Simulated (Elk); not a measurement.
Convergence study of the k-point mesh for V (Im-3m, 1 atom in the cell)

```
CELL_PARAMETERS angstrom
     -1.50743     1.50743     1.50743
      1.50743    -1.50743     1.50743
      1.50743     1.50743    -1.50743
ATOMIC_POSITIONS crystal
  V  0.00000 0.00000 0.00000
```

Method: PBE, all-electron FP-LAPW, Elk's shipped species files, APW+lo basis with extra local orbitals run with Elk.

Base settings: xctype = 20; rgkmax = 8; swidth = 0.00367493 Ha; ngridk = 9 9 9; gmaxvr = 16 1/bohr; nxlo = 2; lorbcnd = true; rmtscf = 0.97; lmaxi = 3; maxscl = 100.

The second cell is the first with its lattice scaled by 0.98.

Only quantities that move along the ladder and can be compared are tabulated.

The starting cell has typed, rounded lattice constants, without a prior relaxation at this level. Its lattice was rescaled by up to half a per cent. Spin polarisation is off. Values depend on the basis (sphere radii, cutoffs, local orbitals), which need not be converged.

```csv
ngridk,free energy less the last step's (meV/atom),energy of the compressed cell less the first (meV/atom)
3 3 3,-122.08,19.04
5 5 5,33.12,26.07
7 7 7,-3.90,18.62
9 9 9,1.50,15.00
10 10 10,0.51,19.10
12 12 12,2.56,16.23
18 18 18,0.14,15.96
22 22 22,0.11,16.53
27 27 27,0.04,16.32
30 30 30,0.00,16.31
```

Coarsest ngridk that holds the energy of the compressed cell less the first within 1 meV/atom of the last step, with all finer ones: 12 12 12; the step before is off by 2.8 meV/atom.

Coarsest ngridk that holds the free energy within 2 meV/atom of the last step, with all finer ones: 18 18 18; the step before is off by 2.6 meV/atom.

The energy difference between the two cells stays within 1 meV/atom of the last step's from 12 12 12 on, the total only from 18 18 18 on. At 12 12 12 most of the error is common to both cells and cancels, but this can't be relied on: at 10 10 10 the difference is further off than the total.
